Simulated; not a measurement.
```
CELL_PARAMETERS angstrom
      3.76013     0.00000     0.00000
     -1.88006     3.25637     0.00000
      0.00000     0.00000    21.40192
ATOMIC_POSITIONS crystal
  La 0.00000 0.00000 0.00125
  La 0.66667 0.33333 0.14363
  La 0.33333 0.66667 0.28571
  La 0.00000 0.00000 0.42780
  La 0.66667 0.33333 0.57017
  La 0.00000 0.00000 0.71381
  La 0.66667 0.33333 0.85762
```

All values below come from PBE (plane waves to 420 eV, PAW). Scalar-relativistic, without spin–orbit coupling. Its k-point mesh 27×27×7, Fermi–Dirac width 0.1 eV.

**Question.** Which polytype is this, and how does it compare with the cubic form?

**Answer.** La 7H (hccchhh), stacking ACBACAC, hexagonality 57 %, space group P-3m1 (a stacking that need not occur in nature); +11 meV/atom against 3C, layer spacing over a = 0.8131 (ideal 0.8165).
